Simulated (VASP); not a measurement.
# ZrN: transverse stress against strain

ZrN (rock salt, Fm-3m, 12.133 Å³/atom and stress up to 0.03 GPa in the relaxed cell, cube axes along x, y and z) under an equal strain ε along x and y, with z held. PBE in VASP (plane waves, PAW), 600 eV, 16×16×16 Γ-centred mesh, Methfessel-Paxton smearing 0.10 eV; ions are relaxed, or left where forces stay under 0.02 eV/Å, within the symmetry of each cell. Stress is positive for a compressed cell.

Here s stands for strain and y for stress zz.

```
strain (%)  stress zz (GPa)
----------  ---------------
-3.00                     ?
-1.50                  3.36
-1.00                  2.23
-0.50                  1.09
0.00                  -0.03
0.50                  -1.14
1.00                  -2.24
1.50                  -3.32
```

Q: Using a straight line, estimate the missing y at s = -3.00 from the other rows, showing the fit.

A: Means: s 0, y -0.007. About the means, the sum of products is -15.605 and the sum of squares of s is 7.0000; the slope is their ratio. Least squares gives y = -0.007 - 2.2293·s. Residuals (row less fit): 0.023, 0.008, -0.018, -0.023, -0.018, -0.004, 0.031; standard error 0.023 (degrees of freedom: 5). The slope gives the elastic constant 2C12 = about 220 GPa. At the withheld row, y = -0.007 - 2.2293 × (-3.0) = 6.681 GPa. The calculation gives 6.82 GPa, 0.139 GPa above the prediction (1.4 % of the range of y in the table). The row lies outside the fitted rows, so this is an extrapolation. From the scatter of the fitted rows alone, a prediction at this place has a standard error of 0.036 GPa, so the miss is 3.9 times that.

A polynomial of degree 2 through the 12 other runs of the series gives 6.88 there. In a metal these values are sensitive to mesh and smearing; energies are taken to zero smearing, stresses follow the free energy. The runs aren't spin-polarised. For ZrN: the electron count is odd and the run is not spin-polarised, which forces a metal. Rows are the converged runs of the series near zero and its far end, less any whose ions stayed unrelaxed beside relaxed ones; series whose fitted rows scatter by over a few per cent of the range, as at a crossing or softening among them, aren't shown in this form. Most that stay on the fit to the last digits aren't either.
